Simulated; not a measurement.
**Rh, response to strain**

Start from Rh in the fcc (Cu type) structure (space group Fm-3m, No. 225; a = 3.755 Å; relaxed with 0.1 eV smearing). Axes: x, y, z lie along the cube axes.

Strains are applied to the cell and any free atomic positions relax.

Calculations: Kohn–Sham DFT with the LDA functional, run with PAW and 420 eV plane waves, without spin-orbit coupling.

Candidates:
(a) tensor shear ε_xy = +1.43 %
(b) tensor shear ε_xy = +0.29 %
(c) tensor shear ε_xy = +1.14 %
(d) tensor shear ε_xy = +0.57 %
(e) tensor shear ε_xy = +2.00 %

Notes on the quantities. energy relative to the base: free energy F.

Q: Order them by energy relative to the base, highest first.

A: (e) tensor shear ε_xy = +2.00 % (+15 meV/atom), (a) tensor shear ε_xy = +1.43 % (+7.4 meV/atom), (c) tensor shear ε_xy = +1.14 % (+4.7 meV/atom), (d) tensor shear ε_xy = +0.57 % (+1.2 meV/atom), (b) tensor shear ε_xy = +0.29 % (+0.3 meV/atom)

Stability against distortions was not tested. The final runs are not spin-polarised.
